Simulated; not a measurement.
A structure of tetragonal ZrO2 (1 1 0) on alpha quartz (1 0 0) (film strained to the substrate, faces as cut) off equilibrium:

```yaml
crystal:
  lattice:
    - [5.50951, 0.00000, 0.02743]
    - [0.00000, 5.02113, -0.02675]
    - [1.96990, 0.27673, 24.89154]
  atoms:
    - { symbol: Si, position: [0.26692, 0.82340, 0.09035] }
    - { symbol: O, position: [0.10340, 0.01531, 0.13099] }
    - { symbol: O, position: [0.89274, 0.17973, 0.00343] }
    - { symbol: O, position: [0.43533, 0.99912, 0.04661] }
    - { symbol: O, position: [0.09975, 0.63916, 0.05376] }
    - { symbol: O, position: [0.70987, 0.27504, 0.16557] }
    - { symbol: O, position: [0.43516, 0.63358, 0.12515] }
    - { symbol: Si, position: [0.19282, 0.32421, 0.27053] }
    - { symbol: Si, position: [0.90220, 0.05054, 0.18178] }
    - { symbol: Si, position: [0.56430, 0.55012, 0.17881] }
    - { symbol: O, position: [0.01862, 0.51772, 0.30878] }
    - { symbol: O, position: [0.75698, 0.77413, 0.19476] }
    - { symbol: O, position: [0.36484, 0.51064, 0.22989] }
    - { symbol: O, position: [0.03000, 0.13232, 0.23553] }
    - { symbol: O, position: [0.61923, 0.76571, 0.34692] }
    - { symbol: O, position: [0.35565, 0.13967, 0.30729] }
    - { symbol: Si, position: [0.10384, 0.83271, 0.45078] }
    - { symbol: Si, position: [0.82290, 0.54776, 0.36088] }
    - { symbol: Si, position: [0.48515, 0.04826, 0.36051] }
    - { symbol: O, position: [0.90648, 0.00838, 0.48837] }
    - { symbol: O, position: [0.68876, 0.26477, 0.37451] }
    - { symbol: O, position: [0.28715, 0.01878, 0.41229] }
    - { symbol: O, position: [0.95878, 0.63480, 0.41299] }
    - { symbol: O, position: [0.42100, 0.18888, 0.53228] }
    - { symbol: O, position: [0.24384, 0.65650, 0.49372] }
    - { symbol: Zr, position: [0.70866, 0.01867, 0.55790] }
    - { symbol: Zr, position: [0.22719, 0.48842, 0.56615] }
    - { symbol: Zr, position: [0.64602, 0.52334, 0.66603] }
    - { symbol: Zr, position: [0.12825, 0.00435, 0.66284] }
    - { symbol: O, position: [0.88914, 0.28508, 0.60295] }
    - { symbol: O, position: [0.38308, 0.27081, 0.63404] }
    - { symbol: O, position: [0.96270, 0.76970, 0.61012] }
    - { symbol: O, position: [0.48098, 0.73511, 0.60140] }
    - { symbol: Zr, position: [0.67264, 0.06424, 0.77064] }
    - { symbol: Zr, position: [0.11743, 0.54197, 0.76637] }
    - { symbol: O, position: [0.83395, 0.78941, 0.71583] }
    - { symbol: O, position: [0.34117, 0.78253, 0.70937] }
    - { symbol: O, position: [0.94298, 0.29402, 0.71036] }
    - { symbol: O, position: [0.44667, 0.31877, 0.73449] }
    - { symbol: Zr, position: [0.56475, 0.52781, 0.87787] }
    - { symbol: Zr, position: [0.12974, 0.03828, 0.87750] }
    - { symbol: O, position: [0.77723, 0.41587, 0.80761] }
    - { symbol: O, position: [0.25674, 0.38950, 0.83840] }
    - { symbol: O, position: [0.00708, 0.89781, 0.80824] }
    - { symbol: O, position: [0.48659, 0.88414, 0.83404] }
    - { symbol: Zr, position: [0.59361, 0.03149, 0.97249] }
    - { symbol: Zr, position: [0.05390, 0.51500, 0.98114] }
    - { symbol: O, position: [0.80002, 0.71766, 0.93586] }
    - { symbol: O, position: [0.30689, 0.78350, 0.93111] }
    - { symbol: O, position: [0.80956, 0.22606, 0.90334] }
    - { symbol: O, position: [0.34372, 0.29077, 0.93817] }
```

Computed with PBE (plane waves to 420 eV, PAW). Spin–orbit coupling is left out; the runs are not spin-polarised. Its k-point mesh 4×5×1, Fermi–Dirac width 0.05 eV.

Problem. What forces act on the atoms (eV/Å, in the order given), and what is the pressure?

Solution. 
```
atom      Fx      Fy      Fz
----  ------  ------  ------
Si1   -0.034   0.114   0.072
O2     0.030   0.032  -0.023
O3    -0.292   0.297  -0.140
O4     0.193  -0.085  -0.466
O5    -0.078  -0.184  -0.393
O6    -0.037  -0.027  -0.062
O7    -0.057  -0.004  -0.116
Si8   -0.008   0.018   0.010
Si9   -0.089   0.005   0.064
Si10   0.069  -0.035   0.092
O11   -0.037   0.070   0.034
O12    0.019  -0.030   0.023
O13   -0.001   0.082  -0.035
O14   -0.024  -0.060  -0.005
O15   -0.033  -0.017   0.003
O16   -0.017  -0.051   0.003
Si17   0.051  -0.026  -0.121
Si18  -0.092  -0.015  -0.095
Si19   0.041   0.006  -0.103
O20   -0.257   0.024   0.438
O21    0.022  -0.024   0.083
O22   -0.053   0.040   0.048
O23    0.046  -0.011   0.126
O24    0.248   0.144   0.099
O25   -0.070  -0.176   0.411
Zr26  -0.615   0.311   0.072
Zr27   0.384  -0.247  -0.065
Zr28  -0.368  -0.041   0.366
Zr29   0.135  -0.042   0.227
O30    0.108  -0.134  -0.329
O31   -0.036   0.032   0.086
O32    0.093   0.124  -0.086
O33    0.130   0.038  -0.356
Zr34  -0.064   0.213   0.056
Zr35   0.054   0.004  -0.034
O36   -0.002   0.082  -0.142
O37   -0.283   0.006  -0.184
O38    0.047  -0.129  -0.200
O39    0.193  -0.147  -0.037
Zr40   0.075  -0.049  -0.261
Zr41   0.002   0.075  -0.377
O42    0.044  -0.187   0.003
O43    0.055  -0.084   0.162
O44    0.150   0.061   0.323
O45    0.058   0.004   0.039
Zr46   0.398   0.306  -0.081
Zr47  -0.025  -0.473  -0.052
O48   -0.138   0.070   0.505
O49   -0.112   0.129   0.126
O50    0.033   0.019  -0.017
O51    0.144  -0.026   0.308
```

Pressure: -1.04 GPa.
